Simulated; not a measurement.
## Antifluorite K2Te

Level of theory: r²SCAN+rVV10 (PAW).

Run with plane-wave cutoff 500 eV, 8×8×8 k mesh, Fermi–Dirac smearing 0.05 eV, scalar-relativistic PAW data made under PBE.

Cell (relaxed at this level):

```cif
data_K8Te4
_chemical_formula_sum 'K8 Te4'
_space_group_name_H-M_alt 'Fm-3m'
_space_group_IT_number 225
_space_group_name_Hall '-F 4 2 3'
_cell_length_a 8.11966
_cell_length_b 8.11966
_cell_length_c 8.11966
_cell_angle_alpha 90.000
_cell_angle_beta 90.000
_cell_angle_gamma 90.000
loop_
_atom_site_label
_atom_site_type_symbol
_atom_site_symmetry_multiplicity
_atom_site_Wyckoff_symbol
_atom_site_fract_x
_atom_site_fract_y
_atom_site_fract_z
_atom_site_occupancy
K1 K 8 c 0.25000 0.25000 0.25000 1
Te1 Te 4 a 0.00000 0.00000 0.00000 1
```
(The calculation used a cell of 3 atoms; values per cell refer to that cell.)

| Quantity | Value |
|---|---|
| band gap | 2.54 eV (on the SCF k mesh) |

Note: the relaxation could not lower the start's symmetry, so the cell can be a saddle point above a distorted one.

Spin–orbit coupling is not included; with these elements it can move the gap by several tenths of an eV or more.

Computing time: very roughly 27 core-seconds.

The program is a first-principles code.
